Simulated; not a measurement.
A structure of In-slab on WSe2 (a run towards one local minimum of the spacing) (WSe2 trigonal-prismatic (1H); facing atoms over hollows or bridges; layers strained to one cell) off equilibrium:

```yaml
crystal:
  lattice:
    - [3.28548, 0.00000, 0.00000]
    - [-1.64274, 2.84531, 0.00000]
    - [0.00000, 0.00000, 32.40100]
  atoms:
    - { symbol: Se, position: [0.66667, 0.33333, 0.27777] }
    - { symbol: W, position: [0.33333, 0.66667, 0.32962] }
    - { symbol: Se, position: [0.66667, 0.33333, 0.38147] }
    - { symbol: In, position: [0.33333, 0.66667, 0.47097] }
    - { symbol: In, position: [0.66667, 0.33333, 0.55472] }
    - { symbol: In, position: [0.00000, 0.00000, 0.63847] }
    - { symbol: In, position: [0.33333, 0.66667, 0.72222] }
```

Calculation: PBE+D3(BJ) (plane waves to 420 eV, PAW). Spin–orbit coupling is left out. Its k-point mesh 15×15×1, Fermi–Dirac width 0.05 eV. A dipole correction is on.

What forces act on the atoms (eV/Å, in the order given)?


```tsv
atom	Fx	Fy	Fz
Se1	0.000	0.000	-0.097
W2	0.000	0.000	-0.145
Se3	0.000	0.000	0.108
In4	0.000	0.000	0.117
In5	0.000	0.000	0.161
In6	0.000	0.000	-0.158
In7	0.000	0.000	0.013
```
